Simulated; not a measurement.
wurtzite CdS, (0001) cell, strained to MgS (held in plane at the PBE lattice of wurtzite MgS, not of its stable rock-salt phase): strain -3.39 and -3.39 % in plane, +2.94 % along the normal after relaxing.

```xyz
4
Lattice="4.0541 0.0000 0.0000 -2.0270 3.5110 0.0000 0.0000 0.0000 7.0299" Properties=species:S:1:pos:R:3 pbc="T T T"
Cd     0.0000     2.3406     0.0476
S      0.0000     2.3406     2.5956
Cd     2.0270     1.1703     3.5625
S      2.0270     1.1703     6.1105
```

Levels used, each named beside its values: PBE (plane waves to 420 eV, PAW); r2SCAN (plane waves to 500 eV, PAW); PBE with spin-orbit coupling (plane waves to 420 eV, PAW); HSE06 (plane waves to 420 eV, PAW); HSE06 with spin-orbit coupling (plane waves to 420 eV, PAW). Geometries and values that name no level are of the first. Values not marked SOC have no spin–orbit coupling; PBE gaps are too small against experiment. Its k-point mesh 9×9×5, Fermi–Dirac width 0.01 eV. HSE06 ran on meshes of its own (6×6×3); its edges and gaps are taken over the mesh and over extra points off it, mostly where PBE has its edges.

All levels ran on one geometry.

```csv
level,mesh,gap (eV),valence edge over the mean potential (eV),conduction edge (eV)
PBE,9×9×5,1.03,1.31,2.34
r2SCAN,9×9×5,1.48,1.04,2.53
HSE06,6×6×3,?,?,?
PBE+SOC,9×9×5,1.02,1.32,2.34
HSE06+SOC,6×6×3,?,?,?
```

**Question.** Some entries are withheld; supply them.

**Answer.** 
- HSE06, gap (eV): 2.04
- HSE06, valence edge over the mean potential (eV): 0.66
- HSE06, conduction edge (eV): 2.71
- HSE06+SOC, gap (eV): 2.02
- HSE06+SOC, valence edge over the mean potential (eV): 0.69
- HSE06+SOC, conduction edge (eV): 2.70
